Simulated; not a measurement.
Convergence test for TiH₂ (I4_1/amd, 6 atoms in the cell)

Space group I4₁/amd, origin choice 1 (No. 141); a = b = 3.9408 Å, c = 9.9056 Å, α = β = γ = 90.00°

| atom | site | symmetry | x | y | z |
|---|---|---|---|---|---|
| Ti | 4b | -4m2 | 0.0000 | 0.0000 | 0.5000 |
| H | 8e | 2mm. | 0.0000 | 0.0000 | 0.2919 |
(The calculation used a cell of 6 atoms; values per cell refer to that cell.)

Level of theory: PBE (plane waves, PAW).

The starting cell was generated: these elements placed on a structure prototype, without a prior relaxation; it need not be a known phase or ordering of this composition. Spin polarisation is off. In the base run, with a pressure of about -14 GPa the cell is away from its equilibrium volume at this level. The program's pressure includes its estimate of the finite-basis (Pulay) stress.

Held fixed: hamiltonian.xc = pbe; hamiltonian.pseudopotentials = {kind: paw} (the program's default PAW files); scf.occupations.method = methfessel_paxton; scf.occupations.width = 0.1 eV.

ΔF is the free energy per atom less that of the last row (29 29 29).

| kpoints.mp_grid.grid | ΔF (meV/atom) | pressure (GPa) | largest force (eV/Å) | k-points | iterations |
|---|---|---|---|---|---|
| 1 1 1 | -106.9 | -14.44 | 0.514 | 1 | 7 |
| 2 2 2 | 15.0 | -13.78 | 0.655 | 4 | 6 |
| 3 3 3 | -7.3 | -14.51 | 0.471 | 6 | 6 |
| 4 4 4 | 1.88 | -14.22 | 0.545 | 13 | 6 |
| 5 5 5 | 2.4 | -14.17 | 0.538 | 18 | 6 |
| 6 6 6 | -0.36 | -14.23 | 0.525 | 30 | 6 |
| 7 7 7 | -0.61 | -14.27 | 0.531 | 40 | 6 |
| 8 8 8 | -0.10 | -14.26 | 0.535 | 59 | 6 |
| 10 10 10 | 0.05 | -14.24 | 0.533 | 102 | 6 |
| 11 11 11 | 0.00 | -14.25 | 0.532 | 126 | 6 |
| 13 13 13 | 0.01 | -14.24 | 0.534 | 196 | 6 |
| 16 16 16 | 0.00 | -14.25 | 0.533 | 349 | 6 |
| 19 19 19 | -0.01 | -14.25 | 0.533 | 550 | 6 |
| 23 23 23 | 0.00 | -14.24 | 0.533 | 936 | 6 |
| 29 29 29 | 0.00 | -14.24 | 0.533 | 1800 | 6 |

Energy within 0.5 meV/atom of the last row: from kpoints.mp_grid.grid = 8 8 8 on; the one before it is off by 0.61 meV/atom.

Keys are those of the program.
